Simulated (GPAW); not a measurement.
# GPAW run on Li2Se (Fm-3m, 3 atoms in the cell): self-consistent single point

Method: PBE, GPAW PAW datasets PBE (gpaw-data 1.0.1) (plane waves; GPAW).

Input:

```python
from ase import Atoms
from ase.units import GPa
from gpaw import GPAW, PW, FermiDirac

atoms = Atoms(['Li', 'Li', 'Se'],
              cell=[[0.000000, 2.976045, 2.976045],
                    [2.976045, 0.000000, 2.976045],
                    [2.976045, 2.976045, 0.000000]],
              scaled_positions=[[0.750000, 0.750000, 0.750000],
                                [0.250000, 0.250000, 0.250000],
                                [0.000000, 0.000000, 0.000000]],
              pbc=True)

calc = GPAW(mode=PW(600),
            xc='PBE',
            kpts=(7, 7, 7),
            occupations=FermiDirac(0.01),
            nbands=-8,
            convergence={'density': 1e-05, 'bands': -6},
            symmetry={'symmorphic': False, 'tolerance': 0.0005},
            maxiter=120,
            txt='-')

atoms.calc = calc

energy = atoms.get_potential_energy()
print('Energy (eV):', round(energy, 6))
forces = atoms.get_forces()
print('Forces (eV/Ang):')
print(forces.round(5))
stress = atoms.get_stress()
print('Stress (GPa, Voigt):', (stress / GPa).round(4))
```

Output (repeated stretches shortened):

```
Input parameters:
  convergence: {bands: -6,
                density: 1e-05}
  kpts: [7 7 7]
  maxiter: 120
  mode: {ecut: 600.0,
         name: pw}
  nbands: -8
  occupations: {fixmagmom: False,
                name: fermi-dirac,
                width: 0.01}
  symmetry: {symmorphic: False,
             tolerance: 0.0005}
  xc: PBE

species:
  Li:
    name: Lithium
    Z: 3.0
    valence: 1
    core: 2
    charge: 0.0
    file: Li.PBE.gz

    # Using partial waves for Li as LCAO basis

  Se:
    name: Selenium
    Z: 34.0
    valence: 6
    core: 28
    charge: 0.0
    file: Se.PBE.gz

    # Using partial waves for Se as LCAO basis

Reference energy: -66509.107771  # eV

Spin-paired calculation

Convergence criteria:
 Maximum [total energy] change in last 3 cyles: 0.0005 eV / valence electron
 Maximum integral of absolute [dens]ity change: 1e-05 electrons / valence electron
 Maximum integral of absolute [eigenst]ate change: 4e-08 eV^2 / valence electron
 Maximum number of scf [iter]ations: 120

Symmetries present (total): 48
Symmetries with fractional translations: 0
343 k-points: 7 x 7 x 7 Monkhorst-Pack grid
20 k-points in the irreducible part of the Brillouin zone
       k-points in crystal coordinates                weights
   0:     0.00000000    0.00000000    0.00000000          1/343
   1:     0.14285714    0.14285714    0.00000000          6/343
   2:     0.14285714    0.14285714    0.14285714          8/343
   [... 7 lines left out ...]
          ...
  19:     0.42857143    0.42857143    0.42857143          8/343

Wave functions: Plane wave expansion
  Cutoff energy: 600.000 eV
  Number of coefficients (min, max): 1736, 1807
  Pulay-stress correction: 0.000000 eV/Ang^3 (de/decut=0.000000)

Occupation numbers: Fermi-Dirac:
  width: 0.0100  # eV

Eigensolver

Densities:
  Coarse grid: 24*24*24 grid
  Fine grid: 48*48*48 grid
  Total Charge: 0.000000

Density mixing:
  Method: separate
  Backend: pulay
  Linear mixing parameter: 0.05
  old densities: 5
  Damping of long wavelength oscillations: 50

Hamiltonian:
  XC and Coulomb potentials evaluated on a 48*48*48 grid
  External potential:
    NoExternalPotential

XC parameters: PBE with 2 nearest neighbor stencil

Number of atoms: 3
Number of atomic orbitals: 12
Number of bands in calculation: 12
Number of valence electrons: 8
Bands to converge: 6

Density initialized from atomic densities
  12 bands from LCAO basis set

Atomic positions and initial magnetic moments

Positions:
   0 Li     4.464068    4.464068    4.464068    ( 0.0000,  0.0000,  0.0000)
   1 Li     1.488023    1.488023    1.488023    ( 0.0000,  0.0000,  0.0000)
   2 Se     0.000000    0.000000    0.000000    ( 0.0000,  0.0000,  0.0000)

Unit cell:
           periodic     x           y           z      points  spacing
  1. axis:    yes    0.000000    2.976045    2.976045    24     0.1432
  2. axis:    yes    2.976045    0.000000    2.976045    24     0.1432
  3. axis:    yes    2.976045    2.976045    0.000000    24     0.1432

  Lengths:   4.208763   4.208763   4.208763
  Angles:   60.000000  60.000000  60.000000

Effective grid spacing dv^(1/3) = 0.1562

     iter     time        total  log10-change:
                         energy   eigst   dens
iter:   1 --:--:--   -11.127703   +0.21
iter:   2 --:--:--   -11.119437   -1.57  -1.00
iter:   3 --:--:--   -11.076017   -2.22  -1.02
iter:   4 --:--:--   -11.077589   -3.29  -1.53
iter:   5 --:--:--   -11.077543c  -2.99  -1.63
iter:   6 --:--:--   -11.077333c  -4.62  -2.60
iter:   7 --:--:--   -11.077400c  -4.96  -2.71
iter:   8 --:--:--   -11.077371c  -5.17  -2.70
iter:   9 --:--:--   -11.077371c  -6.96  -3.75
iter:  10 --:--:--   -11.077372c  -7.41c -3.88
iter:  11 --:--:--   -11.077372c  -7.43c -3.91
iter:  12 --:--:--   -11.077372c  -8.24c -4.44
iter:  13 --:--:--   -11.077372c  -8.89c -4.49
iter:  14 --:--:--   -11.077372c  -8.74c -4.57
iter:  15 --:--:--   -11.077372c -10.49c -5.97c

Converged after 15 iterations.

Dipole moment: (0.000000, 0.000000, 0.000000) |e|*Ang

Energy contributions relative to reference atoms: (reference = -66509.107771)

Kinetic:        +16.101597
Potential:      -15.478202
External:        +0.000000
XC:             -11.668344
Entropy (-ST):   -0.000000
Local:           -0.032424
SIC:             +0.000000
--------------------------
Free energy:    -11.077372
Extrapolated:   -11.077372

Showing only first 2 kpts
 Kpt  Band  Eigenvalues  Occupancy
  0     2      1.86852    2.00000
  0     3      1.86852    2.00000
  0     4      5.36165    0.00000
  0     5      7.50652    0.00000

  1     2      1.49884    2.00000
  1     3      1.49884    2.00000
  1     4      6.13691    0.00000
  1     5      7.62003    0.00000

Fermi level: 3.07686

Gap: 3.090 eV
Transition (v -> c):
  (s=0, k=0, n=3, [0.00, 0.00, 0.00]) -> (s=0, k=16, n=4, [0.43, 0.43, 0.00])
Direct/indirect transitions are different
Direct gap: 3.493 eV
Transition at: (s=0, k=0, n=3, [0.00, 0.00, 0.00])
Energy (eV): -11.077372

Forces in eV/Ang:
  0 Li    0.00000    0.00000    0.00000
  1 Li   -0.00000    0.00000    0.00000
  2 Se    0.00000    0.00000    0.00000

Stress tensor:
    -0.008593    -0.000000    -0.000000
    -0.000000    -0.008593     0.000000
    -0.000000     0.000000    -0.008593
Stress (GPa, Voigt): [-1.3768 -1.3768 -1.3768  0.     -0.     -0.    ]
```

The run converged in 15 iterations. GPAW prints stress with tension positive.

The starting cell comes from a database of computed structures (which also holds hypothetical and non-ambient phases and stackings), without a prior relaxation at this level. Another mesh or the band path of this cell gives a smaller gap, so this value is not converged in the mesh.
